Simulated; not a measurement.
## PBE against PBEsol: BaTiO3, uniaxial stress, 8 GPa compression along z

Consider BaTiO3 (space group P4mm, No. 99; a = 3.9851 Å, c = 4.2043 Å). Axes: x, y, z lie along a, b, c of the conventional cell.

(Cell as relaxed with PBE.)

Levels (PAW, earlier PAW set): PBE (420 eV, no SOC); PBEsol (420 eV, no spin-orbit coupling).

Each level relaxes its own structure.

```
base                      PBE    PBEsol
-------------------  --------  --------
volume per atom      13.35 Å³  12.66 Å³
lattice parameter a   3.985 Å   3.955 Å
band gap              1.85 eV   1.85 eV
```

Perturbation: uniaxial stress, 8 GPa compression along z, with the cell and atoms relaxed against it within the tetragonal symmetry of the start (P4mm), so that Ti can move off centre only along z.

| quantity | PBE | PBEsol |
|---|---|---|
| shift of the gap caused by the change | -0.10 eV | [?] |
| band gap | 1.75 eV | [?] |
| strain response (xx, yy, zz) | (+1.71, +1.71, −7.20) % | [?] |
| energy relative to the base (free energy F) | +20 meV/atom | [?] |
| shortest interatomic distance | 1.907 Å | [?] |

Question: Given the PBE results, estimate those of PBEsol.

Answer: 
- shift of the gap caused by the change, PBEsol: -0.09 eV
- band gap, PBEsol: 1.76 eV
- strain response (xx, yy, zz), PBEsol: (+1.10, +1.10, −4.51) %
- energy relative to the base (free energy F), PBEsol: +11 meV/atom
- shortest interatomic distance, PBEsol: 1.932 Å

PBE's band gap lies 0.01 eV below PBEsol's; PBE's energy relative to the base lies 8.2 meV/atom above PBEsol's; PBE's shortest interatomic distance lies 0.025 Å below PBEsol's (1.3 %). Neither level is exact; PBEsol is the comparison here, not a measurement.

Under this load PBEsol's cell loses its polar distortion (P4/mmm), while PBE's stays polar along z (P4mm). Compression along z favours a polarisation in the xy plane, which was not tried, so a lower state under load is likely. The final runs are not spin-polarised.
